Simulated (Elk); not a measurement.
Worked example: self-consistent single point of LiI (Fm-3m, 2 atoms in the cell) in Elk.

Level of theory: LDA (PW92), all-electron FP-LAPW, Elk's shipped species files, APW+lo basis with extra local orbitals in Elk.

```yaml
crystal:
  lattice:
    - [0.00000, 2.92748, 2.92748]
    - [2.92748, 0.00000, 2.92748]
    - [2.92748, 2.92748, 0.00000]
  atoms:
    - { symbol: Li, position: [0.00000, 0.00000, 0.00000] }
    - { symbol: I, position: [0.50000, 0.50000, 0.50000] }
```

Reference input (self-consistent single point, DFT, PBE, all-electron FP-LAPW, Elk's shipped species files, APW+lo basis with extra local orbitals): xctype = 20; rgkmax = 8; stype = 0; swidth = 0.0001 Ha; ngridk = 8 8 8; gmaxvr = 14 1/bohr; nxlo = 2; lorbcnd = true; lmaxi = 2. This run's input differs from it in these lines:

```diff
@@ -4,3 +4,3 @@
 xctype
-  20
+  3
```

Output, abridged:

```
│ Self-consistent loop started │
│ Loop number : 1 │
 total energy                :     -7126.04369968
│ Loop number : 2 │
 total energy                :     -7126.00050972
RMS change in Kohn-Sham potential (target) :   0.6180711215E-01 (  0.1000000000E-05)
Absolute change in total energy (target)   :   0.4318995934E-01 (  0.1000000000E-03)
│ Loop number : 3 │
 total energy                :     -7124.12450328
RMS change in Kohn-Sham potential (target) :   0.3974059100E-01 (  0.1000000000E-05)
Absolute change in total energy (target)   :    1.886803934     (  0.1000000000E-03)
│ Loop number : 4 │
   [... lines left out ...]
Absolute change in total energy (target)   :   0.1185453276E-02 (  0.1000000000E-03)
│ Loop number : 12 │
 total energy                :     -7120.80022660
RMS change in Kohn-Sham potential (target) :   0.4463000525E-07 (  0.1000000000E-05)
Absolute change in total energy (target)   :   0.2645620962E-03 (  0.1000000000E-03)
│ Loop number : 13 │
 total energy                :     -7120.80022581
RMS change in Kohn-Sham potential (target) :   0.2160312504E-07 (  0.1000000000E-05)
Absolute change in total energy (target)   :   0.6693025352E-04 (  0.1000000000E-03)
Convergence targets achieved

│ Loop number : 14 │

Energies :
 Fermi                       :     0.917808181727E-01
 total energy                :     -7120.80022600

Density of states at Fermi energy :   0.8534857987E-05
 (states/Hartree/unit cell)

Estimated indirect band gap :   0.1573010159
 from k-point     12 to k-point     21
Estimated direct band gap   :   0.1609443559
 at k-point      1

Charges :
 core                        :    36.00000000
 valence                     :    20.00000000
 interstitial                :    2.900104161
 muffin-tins (core leakage)
  species :    1 (Li)
   atom    1                 :    2.095801830     (   0.000000000    )
  species :    2 (I)
   atom    1                 :    51.00409401     (  0.2059342396E-03)
 total in muffin-tins        :    53.09989584
 total calculated charge     :    55.99720664
 total charge                :    56.00000000
 error                       :   0.2793361626E-02

│ Self-consistent loop stopped │
```

The run converged in 14 iterations. The count includes the last loop, which Elk runs after its targets are met. Against the reference run the gap on the mesh goes from 4.230 to 4.280 eV.

The starting cell comes from a database of computed structures (which also holds hypothetical and non-ambient phases and stackings), without a prior relaxation at this level. Its lattice was rescaled by a random factor within 2.5 % of one. Spin-orbit coupling is off. Values depend on the basis (sphere radii, cutoffs, local orbitals), which need not be converged.
